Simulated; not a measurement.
Starting structure for the (110) surface of TiAl3 in its 1x1 cell (cut with top plane 2 Al, bottom plane 2 Al), outermost plane spacing 1.36 Å in the ideal cut (one of several cuts of this face), with 2 Al a cell over the bulk's ratio.

```
CELL_PARAMETERS angstrom
      5.09608     0.00000     0.00000
      2.19324     4.59998     0.00000
      0.00000     0.00000    27.00000
ATOMIC_POSITIONS crystal
  Al 0.50000 0.00000 0.29854
  Al 0.00000 0.50000 0.29854
  Al 0.00000 0.00000 0.34891
  Ti 0.50000 0.50000 0.34891
  Al 0.00000 0.50000 0.39927
  Al 0.50000 0.00000 0.39927
  Al 0.50000 0.50000 0.44964
  Ti 0.00000 0.00000 0.44964
  Al 0.50000 0.00000 0.50000
  Al 0.00000 0.50000 0.50000
  Al 0.00000 0.00000 0.55036
  Ti 0.50000 0.50000 0.55036
  Al 0.00000 0.50000 0.60073
  Al 0.50000 0.00000 0.60073
  Al 0.50000 0.50000 0.65109
  Ti 0.00000 0.00000 0.65109
  Al 0.50000 0.00000 0.70146
  Al 0.00000 0.50000 0.70146
```

Level of theory: PBE (plane waves to 420 eV, PAW).

Slab: 18 atoms, Al14Ti4, 10.9 Å thick at the start; k 8x8x1, smearing 0.1 eV, dipole-corrected; all atoms relaxed; held to the start's symmetry, so lower structures may exist; no spin, no spin-orbit, no U.

Task: Which atoms move most when this structure relaxes, how far, and what energy is gained?

Result: the energy falls by 0.24 eV. Moves over a fifth of the largest (Å, atoms counted from 1):

```
atom    Δx    Δy     Δz
----  ----  ----  -----
Al3   0.00  0.00  -0.19
Al15  0.00  0.00   0.19
Al1   0.00  0.00   0.08
Al2   0.00  0.00   0.08
Al17  0.00  0.00  -0.08
Al18  0.00  0.00  -0.08
```

Path of the relaxation:

```tsv
step	E − E_final (eV)	largest force component (eV/Å)
1	0.235	0.819
2	0.028	0.328
3	0.000	0.030
4	0.000	0.002
```
